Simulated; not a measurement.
## BaZrO3: pressure series

Base system: BaZrO₃ in the cubic perovskite structure (space group Pm-3m, No. 221; a = 4.227 Å).

The cell is relaxed at each pressure with the cubic Pm-3m symmetry kept, so only the lattice parameter changes. Tilts of the ZrO₆ octahedra, which pressure can favour, are excluded, and the high-pressure rows describe the ideal cubic structure.

The values are results of PBE, spin-orbit coupling left out, not measurements.

Notes on the quantities. enthalpy: H = E + PV relative to the base's energy. width of the top valence band: taken from sampled k-points, so changes of a few hundredths of an eV, such as the step between −1 GPa and the base, can come from the sampling and show no trend.

```tsv
case	enthalpy	band gap	width of the top valence band	lattice parameter a
base	–	3.18 eV	0.87 eV	422.7 pm
pressure −2 GPa	-0.19 eV/atom	3.15 eV	0.81 eV	424.7 pm
pressure −1 GPa	-0.09 eV/atom	3.16 eV	0.82 eV	423.7 pm
pressure 3 GPa	+0.28 eV/atom	3.23 eV	0.88 eV	420.0 pm
pressure 7 GPa	+0.65 eV/atom	3.28 eV	0.88 eV	416.8 pm
pressure 15 GPa	+1.35 eV/atom	3.37 eV	0.88 eV	411.1 pm
pressure 30 GPa	+2.61 eV/atom	3.49 eV	0.86 eV	402.7 pm
pressure 50 GPa	+4.19 eV/atom	3.44 eV	1.00 eV	394.1 pm
pressure 75 GPa	+6.04 eV/atom	3.31 eV	1.14 eV	385.7 pm
pressure 100 GPa	+7.78 eV/atom	3.13 eV	1.36 eV	379.1 pm
```

Load acts through the strain it causes. No phonon test of stability was made. Competing high-pressure phases were not computed.
